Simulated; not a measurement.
Take WSe2 in the 2H-MoS2 type structure (space group P6_3/mmc, No. 194; a = 3.2791 Å, c = 12.7861 Å; layered, stacked along the Cartesian z axis) as the base.

(Cell as relaxed with PBE-D3(BJ).)

Levels (PAW): PBE-D3(BJ) (420 eV, spin-orbit coupling left out); r2SCAN+rVV10 (500 eV, scalar-relativistic without spin-orbit coupling).

Each level relaxes its own structure.

```
base                 PBE-D3(BJ)  r2SCAN+rVV10
-------------------  ----------  ------------
volume per atom        19.84 Å³      20.67 Å³
lattice parameter a     3.279 Å       3.300 Å
band gap                0.87 eV       1.12 eV
```

The change: full substitution Se → Ru; the structure is relaxed again.

| quantity | PBE-D3(BJ) | r2SCAN+rVV10 |
|---|---|---|
| c/a ratio | 4.776 | 4.773 |
| volume per atom | 14.26 Å³ | 14.21 Å³ |
| band gap | zero | zero |

PBE-D3(BJ)'s c/a ratio lies 0.003 above r2SCAN+rVV10's; PBE-D3(BJ)'s volume per atom lies 0.041 Å³ above r2SCAN+rVV10's (0.3 %); the two agree on the band gap. Neither level is exact; r2SCAN+rVV10 is the comparison here, not a measurement.

With W present, leaving out spin-orbit coupling can change the band edges. Whether these cells are dynamically stable was not tested. As relaxed here, Ru2W is a hypothetical phase, not in the database extracts checked. The final runs are not spin-polarised. Ru2W changed shape or symmetry markedly on relaxing and may have left the parent's structure type. The program warned that a D3 coordination switch lies within reach, so dispersion energies are less smooth here.
